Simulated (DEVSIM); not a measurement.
Structure: Au/Ta2O5/p-GaAs capacitor, at 300 K.

| layer (left to right) | material | thickness (nm) | Na (cm⁻³) |
|---|---|---|---|
| 1 | Ta2O5 | 11.0 | - |
| 2 | GaAs | 14000 | 2.2e15 |

Metal gate on the left, work function 5.1 eV. Fixed charge at the semiconductor interface 0 cm⁻² (in units of +e); interface traps 8.1e11 cm⁻² eV⁻¹, uniform in energy, neutral level at 0.3 of the gap above the valence band.

The device is made up for the run: typed textbook-type constants, with dimensions and the other settings drawn at random. Values at 300 K.

| parameter | Ta2O5 | GaAs |
|---|---|---|
| gap (eV) | 4.4 | 1.424 |
| affinity (eV) | 3.3 | 4.07 |
| permittivity | 24 | 12.9 |
| Nc (cm⁻³) | - | 4.7e17 |
| Nv (cm⁻³) | - | 9e18 |

Simulated with DEVSIM: 1D Poisson equation in equilibrium, Boltzmann statistics, complete ionisation; no quantum confinement or tunnelling. Metal contacts follow the ideal Schottky-Mott rule: no Fermi-level pinning, no interface dipoles.

**Question.** Tabulate band edges, carrier densities and field at 0.5 V on the gate.

**Answer.** Energies count from the Fermi level of the right contact; mesh points crowd at the junctions.

| x (μm) | Ec (eV) | Ev (eV) | n (cm⁻³) | p (cm⁻³) | field (V/cm) |
|---|---|---|---|---|---|
| 0.000 | 1.300 | -3.100 | < 1e2 | < 1e2 | 37000 |
| 0.001559 | 1.306 | -3.094 | < 1e2 | < 1e2 | 37000 |
| 0.004925 | 1.318 | -3.082 | < 1e2 | < 1e2 | 37000 |
| 0.008696 | 1.332 | -3.068 | < 1e2 | < 1e2 | 37000 |
| 0.01104 | 0.570 | -0.854 | 1.2e8 | 41000 | 19000 |
| 0.01294 | 0.574 | -0.850 | 1.1e8 | 47000 | 19000 |
| 0.01758 | 0.583 | -0.841 | 7.6e7 | 67000 | 19000 |
| 0.03698 | 0.620 | -0.804 | 1.8e7 | 280000 | 19000 |
| 0.07761 | 0.693 | -0.731 | 1100000 | 4700000 | 17000 |
| 0.1849 | 0.862 | -0.562 | 1600 | 3.2e9 | 14000 |
| 0.4470 | 1.125 | -0.299 | < 1e2 | 8.6e13 | 6000 |
| 1.542 | 1.209 | -0.215 | < 1e2 | 2.2e15 | ≈ 0 |
| 3.836 | 1.209 | -0.215 | < 1e2 | 2.2e15 | ≈ 0 |
| 9.024 | 1.209 | -0.215 | < 1e2 | 2.2e15 | ≈ 0 |
| 12.54 | 1.209 | -0.215 | < 1e2 | 2.2e15 | ≈ 0 |
| 13.44 | 1.209 | -0.215 | < 1e2 | 2.2e15 | ≈ 0 |
| 13.78 | 1.209 | -0.215 | < 1e2 | 2.2e15 | ≈ 0 |
| 13.92 | 1.209 | -0.215 | < 1e2 | 2.2e15 | ≈ 0 |
| 13.99 | 1.209 | -0.215 | < 1e2 | 2.2e15 | ≈ 0 |
| 14.00 | 1.209 | -0.215 | < 1e2 | 2.2e15 | ≈ 0 |
| 14.01 | 1.209 | -0.215 | < 1e2 | 2.2e15 | ≈ 0 |
| 14.01 | 1.209 | -0.215 | < 1e2 | 2.2e15 | ≈ 0 |
